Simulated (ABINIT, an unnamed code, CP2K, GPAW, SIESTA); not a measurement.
One structure in several programs: Li3N (P6/mmm, 4 atoms in the cell)

Band-structure calculation.

```yaml
crystal:
  lattice:
    - [3.57255, 0.00000, 0.00000]
    - [-1.78628, 3.09392, 0.00000]
    - [0.00000, 0.00000, 3.81494]
  atoms:
    - { symbol: Li, position: [0.00000, 0.00000, 0.50000] }
    - { symbol: Li, position: [0.33333, 0.66667, 0.00000] }
    - { symbol: Li, position: [0.66667, 0.33333, 0.00000] }
    - { symbol: N, position: [0.00000, 0.00000, 0.00000] }
```

Shared settings, as the unnamed code writes them: kpoints.mp_grid.grid = 6 6 5; scf.occupations.method = fixed. Potentials and cutoffs stand in the table.

```tsv
code	model	gap along the path (eV)	smallest direct gap (eV)	cutoff
ABINIT	PBE, PAW (JTH v2.0 PBE PAW)	1.14	1.39	26 Ha
unnamed code	PBE, default PAW files	1.15	1.39	30.9 Ry
CP2K	PBE, GPW, DZVP-MOLOPT-SR-GTH basis, GTH-PBE potentials (GTH_POTENTIALS)	1.13	1.48	grid 400 Ry
GPAW	PBE, GPAW PAW datasets PBE (gpaw-data 1.0.1)	1.12	1.37	900 eV
SIESTA	GGA PBE, numerical atomic orbitals TZP, PseudoDojo PBE standard norm-conserving potentials (rewritten from UPF to PSML)	1.19	1.43	grid 400 Ry
```

The spread over the programs that give each value: gap along the path within 0.07 eV; smallest direct gap within 0.11 eV.

CP2K and SIESTA use small atom-centred bases, whose incompleteness enters pressures, forces and empty levels differently from a plane-wave cutoff.

The starting cell comes from a database of computed structures (which also holds hypothetical and non-ambient phases and stackings), without a prior relaxation at this level. Its lattice was rescaled by a random factor within 2.5 % of one.

Left out of this page: Quantum ESPRESSO, Elk and FLEUR (not drawn, or without a comparable value).

Keys are those of the unnamed code.
